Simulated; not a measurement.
Functionals compared on OH on monolayer 1H MoS2, one in a 3x3 cell, started at the site 'over Mo at depth 1.6 Å', in the program (plane waves, PAW). The structure was relaxed with PBE; the other rows are single points on it, each with its references at the same level. Cutoff 420 eV (500 eV for r2SCAN). In the relaxed structure OH is bound through O to one S atom (O–S 1.86 Å). The points keep PBE's geometry, so relaxation under the other functionals is left out. All four functionals used the same 2x2x1 mesh.

Slab: 29 atoms; k 2x2x1, smearing 0.01 eV, dipole-corrected; 1 atoms held, the rest relaxed; no symmetry held; spin-polarised, ending with about 1.0 μB a cell; orders that need a larger cell were not tried, no spin-orbit, no U, no dispersion correction. These notes are the PBE run's. RPBE: The program's check for a lower electronic state was not made. r2SCAN: The program's check for a lower electronic state was not made. HSE06: The program's check for a lower electronic state was not made. Adsorption energies are against H2O(g) − ½ H2(g). A negative adsorption energy means that the adsorbate is more stable on the surface than in its reference.

| functional | adsorption energy (eV) | magnetic moment of the cell (μB) |
|---|---|---|
| PBE | 2.48 | 1.00 |
| RPBE | 2.59 | 1.00 |
| r2SCAN | 2.53 | 1.00 |
| HSE06 | 2.80 | 1.00 |

The program is a code for electronic structure.
